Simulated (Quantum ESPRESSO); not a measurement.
A self-consistent single point of a (001) slab of GaSb (cut from a parent of space group no. 216; 8 atoms in the cell) with Quantum ESPRESSO

Method of the run: LDA (PZ), GBRV 1.5 ultrasoft (LDA) pseudopotentials (plane waves; Quantum ESPRESSO 7.5).

Input:

```fortran
&CONTROL
   calculation = 'scf'
   prefix = 'GaSb'
   outdir = './work'
   pseudo_dir = './'
   tprnfor = .true.
   tstress = .true.
/
&SYSTEM
   ibrav = 0
   nat = 8
   ntyp = 2
   ecutwfc = 50
   ecutrho = 250
   occupations = 'smearing'
   smearing = 'fd'
   degauss = 0.0073499
/
&ELECTRONS
   conv_thr = 1.0e-11
   mixing_beta = 0.2
   mixing_mode = 'local-TF'
/
ATOMIC_SPECIES
Ga    69.7230  ga_lda_v1.4.uspp.F.UPF
Sb   121.7600  sb_lda_v1.4.uspp.F.UPF
ATOMIC_POSITIONS {crystal}
Ga    0.000000000    0.000000000    0.463014000
Ga    1.000000000    0.500000000    0.315055000
Ga    0.000000000    0.000000000    0.758922000
Ga    1.000000000    0.500000000    0.610968000
Sb    0.500000000    0.500000000    0.241078000
Sb    0.500000000    0.000000000    0.389037000
Sb    0.500000000    0.500000000    0.536991000
Sb    0.500000000    0.000000000    0.684945000
K_POINTS {automatic}
7 7 1  0 0 0
CELL_PARAMETERS {angstrom}
   4.262417000     0.000000000     0.000000000
  -4.262417000     4.262417000     0.000000000
   0.000000000     0.000000000    20.740200000
```

The program printed (abridged):

```
     Message from routine setup:
     using ibrav=0 with symmetry is DISCOURAGED, use correct ibrav instead
     G-vector sticks info
     --------------------
     sticks:   dense  smooth     PW     G-vecs:    dense   smooth      PW
     Sum        1305    1041    293               169941   121489   18491

     bravais-lattice index     =            0
     lattice parameter (alat)  =       8.0548  a.u.
     unit-cell volume          =    2542.8539 (a.u.)^3
     number of atoms/cell      =            8
     number of atomic types    =            2
     number of electrons       =       136.00
     number of Kohn-Sham states=           82
     kinetic-energy cutoff     =      50.0000  Ry
     charge density cutoff     =     250.0000  Ry
     scf convergence threshold =      1.0E-11
     mixing beta               =       0.2000
     number of iterations used =            8  local-TF  mixing
     Exchange-correlation=  SLA  PZ   NOGX NOGC
                           (   1   1   0   0   0   0   0)

     crystal axes: (cart. coord. in units of alat)
               a(1) = (   1.000000   0.000000   0.000000 )
               a(2) = (  -1.000000   1.000000   0.000000 )
               a(3) = (   0.000000   0.000000   4.865831 )

     reciprocal axes: (cart. coord. in units 2 pi/alat)
               b(1) = (  1.000000  1.000000 -0.000000 )
               b(2) = (  0.000000  1.000000  0.000000 )
               b(3) = (  0.000000 -0.000000  0.205515 )

     ./ga_lda_v1.4.uspp.F.UPF
     Pseudo is Ultrasoft + core correction, Zval = 19.0
     Using radial grid of  871 points,  6 beta functions with:
     Q(r) pseudized with  8 coefficients,  rinner =    1.250   1.250   1.250
                                                       1.250   1.250

     ./sb_lda_v1.4.uspp.F.UPF
     Pseudo is Ultrasoft + core correction, Zval = 15.0
     Using radial grid of  891 points,  6 beta functions with:
     Q(r) pseudized with  8 coefficients,  rinner =    1.350   1.350   1.350
                                                       1.350   1.350

     atomic species   valence    mass     pseudopotential
     Ga               19.00    69.72300     Ga( 1.00)
     Sb               15.00   121.76000     Sb( 1.00)

      4 Sym. Ops. (no inversion) found

   Cartesian axes

     site n.     atom                  positions (alat units)
         1        Ga     tau(   1) = (   0.0000000   0.0000000   2.2529478  )
         2        Ga     tau(   2) = (   0.5000000   0.5000000   1.5330043  )
         3        Ga     tau(   3) = (   0.0000000   0.0000000   3.6927861  )
         4        Ga     tau(   4) = (   0.5000000   0.5000000   2.9728669  )
         5        Sb     tau(   5) = (   0.0000000   0.5000000   1.1730448  )
         6        Sb     tau(   6) = (   0.5000000   0.0000000   1.8929882  )
         7        Sb     tau(   7) = (   0.0000000   0.5000000   2.6129074  )
         8        Sb     tau(   8) = (   0.5000000   0.0000000   3.3328265  )

     number of k points=    16  Fermi-Dirac smearing, width (Ry)=  0.0073
                       cart. coord. in units 2pi/alat
        k(    1) = (   0.0000000   0.0000000   0.0000000), wk =   0.0408163
        k(    2) = (   0.0000000   0.1428571   0.0000000), wk =   0.0816327
        k(    3) = (   0.0000000   0.2857143   0.0000000), wk =   0.0816327
   [... 13 lines left out ...]

     Dense  grid:   169941 G-vectors     FFT dimensions: (  45,  60, 200)

     Smooth grid:   121489 G-vectors     FFT dimensions: (  40,  54, 180)

     Initial potential from superposition of free atoms

     starting charge     128.0000, renormalised to     136.0000

     negative rho (up, down):  1.847E-04 0.000E+00

     Self-consistent Calculation

     iteration #  1     ecut=    50.00 Ry     beta= 0.20
     Davidson diagonalization with overlap
     ethr =  1.00E-02,  avg # of iterations =  6.9

     negative rho (up, down):  1.291E-02 0.000E+00

     total energy              =   -2389.82242342 Ry
     estimated scf accuracy    <     263.65605918 Ry

     iteration #  2     ecut=    50.00 Ry     beta= 0.20
     Davidson diagonalization with overlap
     ethr =  1.00E-02,  avg # of iterations =  3.8

     negative rho (up, down):  1.940E-02 0.000E+00

     total energy              =   -2399.68125525 Ry
     estimated scf accuracy    <      14.17424883 Ry

     iteration #  3     ecut=    50.00 Ry     beta= 0.20
     Davidson diagonalization with overlap
     ethr =  1.00E-02,  avg # of iterations =  1.0

     negative rho (up, down):  2.929E-02 0.000E+00

     total energy              =   -2398.04948859 Ry
     estimated scf accuracy    <       7.70179475 Ry

   [... 20 blocks of this kind left out ...]

     iteration # 24     ecut=    50.00 Ry     beta= 0.20
     Davidson diagonalization with overlap
     ethr =  1.00E-13,  avg # of iterations =  2.0

     negative rho (up, down):  3.421E-06 0.000E+00

     total energy              =   -2398.02883554 Ry
     estimated scf accuracy    <          1.5E-11 Ry

     iteration # 25     ecut=    50.00 Ry     beta= 0.20
     Davidson diagonalization with overlap
     ethr =  1.00E-13,  avg # of iterations =  1.1

     negative rho (up, down):  3.471E-06 0.000E+00

     End of self-consistent calculation

          k = 0.0000 0.0000 0.0000 ( 15133 PWs)   bands (ev):

   -91.5104 -91.5044 -91.4963 -91.4180 -91.3300 -91.3176 -91.2910 -91.2882
   -91.2817 -90.8848 -90.8823 -90.8488 -25.9331 -25.9292 -25.9141 -25.9088
   -25.9010 -25.8953 -25.8951 -25.8771 -25.8478 -25.8281 -25.7444 -25.7382
   [... 8 lines left out ...]

          k = 0.0000 0.1429 0.0000 ( 15112 PWs)   bands (ev):

   -91.5104 -91.5044 -91.4963 -91.4179 -91.3300 -91.3176 -91.2910 -91.2882
   -91.2817 -90.8848 -90.8823 -90.8488 -25.9331 -25.9288 -25.9144 -25.9093
   -25.9002 -25.8955 -25.8943 -25.8771 -25.8474 -25.8283 -25.7444 -25.7380
   [... 8 lines left out ...]

   [... 14 blocks of this kind left out ...]

     the Fermi energy is     2.6885 ev

!    total energy              =   -2398.02883554 Ry
     estimated scf accuracy    <          4.8E-12 Ry
     smearing contrib. (-TS)   =      -0.01100919 Ry
     internal energy E=F+TS    =   -2398.01782634 Ry

     The total energy is F=E-TS. E is the sum of the following terms:
     one-electron contribution =   -5939.90366466 Ry
     hartree contribution      =    2995.98109837 Ry
     xc contribution           =    -364.23512850 Ry
     ewald contribution        =     910.13986845 Ry

     convergence has been achieved in  25 iterations

     negative rho (up, down):  3.471E-06 0.000E+00

     Forces acting on atoms (cartesian axes, Ry/au):

     atom    1 type  1   force =     0.00000000    0.00000000   -0.00259613
     atom    2 type  1   force =     0.00000000   -0.00000000   -0.00618879
     atom    3 type  1   force =     0.00000000    0.00000000    0.01706390
     atom    4 type  1   force =     0.00000000    0.00000000   -0.00584918
     atom    5 type  2   force =     0.00000000    0.00000000    0.00467515
     atom    6 type  2   force =     0.00000000    0.00000000    0.00494013
     atom    7 type  2   force =     0.00000000    0.00000000    0.00375261
     atom    8 type  2   force =     0.00000000    0.00000000   -0.01579768

     Total force =     0.026083     Total SCF correction =     0.000009

     negative rho (up, down):  3.471E-06 0.000E+00
          total   stress  (Ry/bohr**3)                   (kbar)     P=       -4.28
  -0.00002447   0.00000000   0.00000000           -3.60        0.00        0.00
   0.00000000  -0.00006135   0.00000000            0.00       -9.02        0.00
   0.00000000   0.00000000  -0.00000141            0.00        0.00       -0.21

   JOB DONE.
```

The run converged in 25 iterations.

The starting cell comes from a database of computed structures (which also holds hypothetical and non-ambient phases and stackings), without a prior relaxation at this level. The slab is cut from that crystal, and its faces are unrelaxed. Its lattice was rescaled in the plane by a random factor within 2.5 % of one. The two faces of this cut differ, and no dipole correction was used.

Cost on one core of a shared machine: roughly 30 min.
